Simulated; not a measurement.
A geometry from early in the relaxation of the (102) surface of tetragonal indium in its 1x1 cell, outermost plane spacing 0.99 Å in the ideal cut.

```yaml
crystal:
  lattice:
    - [3.32928, 0.00000, 0.00000]
    - [0.00000, 8.30090, 0.00000]
    - [0.00000, 0.00000, 26.00000]
  atoms:
    - { symbol: In, position: [0.50000, 0.33914, 0.30885] }
    - { symbol: In, position: [0.00000, 0.67828, 0.34708] }
    - { symbol: In, position: [0.50000, 0.01742, 0.38531] }
    - { symbol: In, position: [0.00000, 0.35656, 0.42354] }
    - { symbol: In, position: [0.50000, 0.69570, 0.46177] }
    - { symbol: In, position: [0.00000, 0.03484, 0.50000] }
    - { symbol: In, position: [0.50000, 0.37398, 0.53823] }
    - { symbol: In, position: [0.00000, 0.71311, 0.57646] }
    - { symbol: In, position: [0.50000, 0.05225, 0.61469] }
    - { symbol: In, position: [0.00000, 0.39139, 0.65292] }
    - { symbol: In, position: [0.50000, 0.73053, 0.69115] }
```

Slab: 11 atoms, 9.9 Å thick at the start (thin: gaps and levels are the slab's own); k 11x5x1, smearing 0.1 eV, dipole-corrected; one frame; start symmetry kept, larger cells not searched; no spin, no spin-orbit, no U.

Which of the free atoms feel forces over three tenths of the largest in PBE, and what are they?



```json
[
 {"atom": "In1", "Fx (eV/Å)": "0.00", "Fy": "0.03", "Fz": "0.19"},
 {"atom": "In11", "Fx (eV/Å)": "0.00", "Fy": "-0.03", "Fz": "-0.19"},
 {"atom": "In5", "Fx (eV/Å)": "0.00", "Fy": "-0.02", "Fz": "0.12"},
 {"atom": "In7", "Fx (eV/Å)": "0.00", "Fy": "0.02", "Fz": "-0.12"},
 {"atom": "In3", "Fx (eV/Å)": "0.00", "Fy": "-0.03", "Fz": "-0.08"},
 {"atom": "In4", "Fx (eV/Å)": "0.00", "Fy": "-0.01", "Fz": "0.08"},
 {"atom": "In8", "Fx (eV/Å)": "0.00", "Fy": "0.01", "Fz": "-0.08"},
 {"atom": "In9", "Fx (eV/Å)": "0.00", "Fy": "0.03", "Fz": "0.08"},
 {"atom": "In2", "Fx (eV/Å)": "0.00", "Fy": "-0.01", "Fz": "0.06"},
 {"atom": "In10", "Fx (eV/Å)": "0.00", "Fy": "0.01", "Fz": "-0.06"}
]
```
